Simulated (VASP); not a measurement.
**NbC: energy against strain**

NbC (rock salt, Fm-3m, 11.001 Å³/atom and stress up to 0.13 GPa in the relaxed cell, cube axes along x, y and z) under a strain ε along a cube axis (axis z), the other axes held. PBEsol in VASP (plane waves, PAW), 600 eV, 18×18×18 Γ-centred mesh, Methfessel-Paxton smearing 0.10 eV; ions are relaxed, or left where forces stay under 0.02 eV/Å, within the symmetry of each cell.

Here s stands for strain and y for E less E0.

```
strain (%)  E less E0 (meV/atom)
----------  --------------------
-1.50                       5.69
-0.50                       0.63
0.00                        0.00
0.50                        0.56
1.00                        2.25
3.00                           ?
```

### Question
Using a parabola, estimate the missing y at s = 3.00 from the other rows, showing the fit.

### Answer
Least squares gives y = -0.013 - 0.1465·s + 2.4324·s². Residuals (row less fit): 0.010, -0.038, 0.013, 0.038, -0.023; standard error 0.043 (degrees of freedom: 2). Twice the quadratic coefficient over the volume, 2 × 2.4324 meV × 10⁴ × 0.1602 / 11.001 Å³, is the elastic constant C11 = about 710 GPa. At the withheld row, y = -0.013 - 0.1465 × 3.0 + 2.4324 × 3.0² = 21.439 meV/atom. The calculation gives 19.14 meV/atom, 2.299 meV/atom below the prediction (12.0 % of the range of y in the table). The row lies outside the fitted rows, so this is an extrapolation. From the scatter of the fitted rows alone, a prediction at this place has a standard error of 0.295 meV/atom, so the miss is 7.8 times that.

A polynomial of degree 3 through the 10 other runs of the series gives 19.02 there, so most of the miss is curvature that the fit leaves out. In a metal these values are sensitive to mesh and smearing; energies are taken to zero smearing, stresses follow the free energy. The runs aren't spin-polarised. For NbC: the electron count is odd and the run is not spin-polarised, which forces a metal. For NbC: vASP warned that the highest band is occupied, so more bands are needed. Rows are the converged runs of the series near zero and its far end, less any whose ions stayed unrelaxed beside relaxed ones; series whose fitted rows scatter by over a few per cent of the range, as at a crossing or softening among them, aren't shown in this form. Most that stay on the fit to the last digits aren't either.
